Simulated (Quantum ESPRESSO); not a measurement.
# Short convergence ladders for NbN (P-6m2, 2 atoms in the cell)

```
CELL_PARAMETERS angstrom
      2.96313     0.00000     0.00000
     -1.48157     2.56615     0.00000
      0.00000     0.00000     2.89097
ATOMIC_POSITIONS crystal
  Nb 0.66667 0.33333 0.50000
  N  0.33333 0.66667 0.00000
```

Base method: LDA (PW92), PseudoDojo standard norm-conserving (LDA) pseudopotentials (plane waves; Quantum ESPRESSO).

Base settings: ecutwfc = 85 Ry; occupations = smearing; smearing = gauss; degauss = 0.0073499 Ry; potentials = {Nb: Nb.upf, N: N.upf}; K_POINTS = automatic 11 11 9 0 0 0; conv_thr = 1e-09 Ry; mixing_beta = 0.3.

Core times come from one kind of shared machine, to one figure; runs under 30 s give none.

**Zone-centre phonons against the cutoff**

In this ladder: ph.x.tr2_ph = 1e-14; ph.x.fildyn = dyn.G; dynmat.x.fildyn = dyn.G; dynmat.x.asr = simple.

The mesh stays at the base's, so the ladder's end is converged at best in this setting alone.

Frequencies are those of the unrelaxed cell, without the LO-TO term of polar crystals.

Only quantities that move along the ladder and can be compared are tabulated.

| ecutwfc | highest zone-centre frequency (cm⁻¹) |
|---|---|
| 42 Ry | 501.7 |
| 59 Ry | 504.5 |
| 85 Ry | 497.5 |
| 128 Ry | 497.5 |

Coarsest ecutwfc that holds the highest zone-centre frequency within 2 cm⁻¹ of the last step, with all finer ones: 85 Ry; the step before is off by 7.0 cm⁻¹.

**Zone-centre phonons against the mesh**

In this ladder: ph.x.tr2_ph = 1e-14; ph.x.fildyn = dyn.G; dynmat.x.fildyn = dyn.G; dynmat.x.asr = simple.

Frequencies are those of the unrelaxed cell, without the LO-TO term of polar crystals.

Only quantities that move along the ladder and can be compared are tabulated.

```csv
K_POINTS,highest zone-centre frequency (cm⁻¹),core time / last (rough)
automatic 4 4 3 0 0 0,475.9,–
automatic 5 5 5 0 0 0,508.2,0.1
automatic 8 8 7 0 0 0,497.3,0.3
automatic 12 12 11 0 0 0,499.9,1
```

Coarsest K_POINTS that holds the highest zone-centre frequency within 10 cm⁻¹ of the last step, with all finer ones: automatic 5 5 5 0 0 0, at about 0.1 of the last step's time; the step before is off by 24 cm⁻¹.

On the base run: the starting cell comes from a database of computed structures (which also holds hypothetical and non-ambient phases and stackings), without a prior relaxation at this level. Its lattice was rescaled by up to half a per cent. Spin polarisation is off. In the base run, with a pressure of about -15 GPa the cell is away from its equilibrium volume at this level.
